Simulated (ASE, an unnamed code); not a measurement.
One thermal frame of CdF2 (fluorite type), cell Cd32F64, begun in the crystal structure [in the CHGNet run: it stayed crystalline; mean temperature 298 K (target 300 K); density 5.81 g/cm³, volume +10 % from the start crystal's], 300 K, computed in the unnamed code (plane waves, PAW) at several levels on the same positions and k-sampling (Γ only); no spin polarisation or spin-orbit coupling.

The frame comes from MD with CHGNet (ASE). The base level is PBE (cutoff 420 eV), whose static pressure on this k-sampling is -0.6 GPa. On the run's last frame a denser k-mesh moved the forces by 0.004 eV/Å rms, the static pressure by -0.04 GPa and the free energy by -3 meV/atom, which is about how far such values are converged. That check is the base level's. Differences between levels on one k-sampling err less than the absolute values. Cutoffs of the other levels: 500 eV for r2SCAN, the files' default (420 eV for most) otherwise. Volume per atom 14.33 Å³.

| level | static pressure less the base's (GPa) | rms force change from the base (eV/Å) | gap at the supercell's Γ (eV) | cost |
|---|---|---|---|---|
| PBE | 0 | 0 | 2.54 | (base) |
| r2SCAN | ? | 0.02 | 3.18 | about 2.8 core-minutes (a rough figure) |

Q: What belongs in the gaps?

A: 
- r2SCAN, static pressure less the base's (GPa): -4.8

The unnamed code is an electronic-structure program.
